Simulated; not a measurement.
Several settings converged on a (100) slab of AlB2 (cut from a parent of space group no. 191; 9 atoms in the cell)

```yaml
crystal:
  lattice:
    - [3.00097, 0.00000, 0.00000]
    - [0.00000, 3.25022, 0.00000]
    - [0.00000, 0.00000, 20.93038]
  atoms:
    - { symbol: Al, position: [0.25000, 0.00000, 0.37583] }
    - { symbol: B, position: [0.75000, 0.50000, 0.33444] }
    - { symbol: B, position: [0.75000, 0.50000, 0.41722] }
    - { symbol: Al, position: [0.75000, 0.00000, 0.50000] }
    - { symbol: B, position: [0.25000, 0.50000, 0.45861] }
    - { symbol: B, position: [0.25000, 0.50000, 0.54139] }
    - { symbol: Al, position: [0.25000, 0.00000, 0.62417] }
    - { symbol: B, position: [0.75000, 0.50000, 0.58278] }
    - { symbol: B, position: [0.75000, 0.50000, 0.66556] }
```

Base method: PBEsol, default PAW files made with PBE (plane waves).

Base settings: basis.ecutwfc = 30.9 Ry; kpoints.mp_grid.grid = 10 9 1; hamiltonian.xc = pbesol; hamiltonian.pseudopotentials = {kind: paw} (the program's default PAW files); scf.occupations.method = gaussian; scf.occupations.width = 0.0073 Ry.

The count of work is k-points × plane waves × bands × iterations; it is no time. Core times come from one kind of shared machine, to one figure; runs under 30 s give none.

**The vacuum**

The mesh stays at the base's, so the ladder's end is converged at best in this setting alone.

Only quantities that move along the ladder and can be compared are tabulated.

```tsv
vacuum between outermost atoms (Å)	free energy less the last step's (meV/atom)	largest difference of a force vector from the last step's (eV/Å)	count of work / last
3.0	-13.35	0.826	0.31
4.0	6.56	0.067	0.30
5.0	1.65	0.020	0.32
6.0	0.33	0.006	0.35
7.0	0.07	0.002	0.38
8.0	0.02	0.000	0.40
10.0	0.00	0.001	0.46
12.0	0.00	0.000	0.52
14.0	0.01	0.000	0.57
17.0	0.00	0.000	0.65
20.0	0.00	0.001	0.73
25.0	0.00	0.001	0.87
30.0	0.00	0.000	1.0
```

Smallest vacuum between outermost atoms (Å) that holds the free energy within 1 meV/atom of the last step, with all finer ones: 6.0, at 0.35 of the last step's count of work; the step before is off by 1.7 meV/atom.

Smallest vacuum between outermost atoms (Å) that holds the forces within 0.01 eV/Å of the last step, with all finer ones: 6.0, at 0.35 of the last step's count of work; the step before is off by 0.020 eV/Å.

**The depth of the slab**

On the (100) slab of AlB2 (cut from a parent of space group no. 191; 3 atoms in the cell), and deeper slabs.

Surface energy = (E_slab − N e_bulk)/2A, with e_bulk from the bulk crystal on its finest mesh (715 k-points); errors per atom of slab and bulk, whose meshes differ, grow with N.

The mesh stays at the base's, so the ladder's end is converged at best in this setting alone.

Only quantities that move along the ladder and can be compared are tabulated.

```csv
atoms,unrelaxed surface energy (J/m²),count of work / last,core time / last (rough)
3,4.253,0.036,–
6,4.407,0.069,–
9,4.453,0.12,–
12,4.420,0.20,–
15,4.477,0.29,–
18,4.499,0.33,0.3
21,4.459,0.48,0.5
27,4.482,0.63,0.8
33,4.474,1.0,1
```

Smallest size that holds the unrelaxed surface energy within 0.1 J/m² of the last step, with all finer ones: 6, at 0.069 of the last step's count of work; the step before is off by 0.22 J/m².

On the base run: the starting cell has typed, rounded lattice constants, without a prior relaxation at this level. The slab is cut from that crystal, and its faces are unrelaxed. Its lattice was rescaled by up to half a per cent. Spin polarisation is off, though cut faces can carry moments; the slab shows no gap. In the base run, forces exceed 1 eV/Å.

Keys are those of the program.
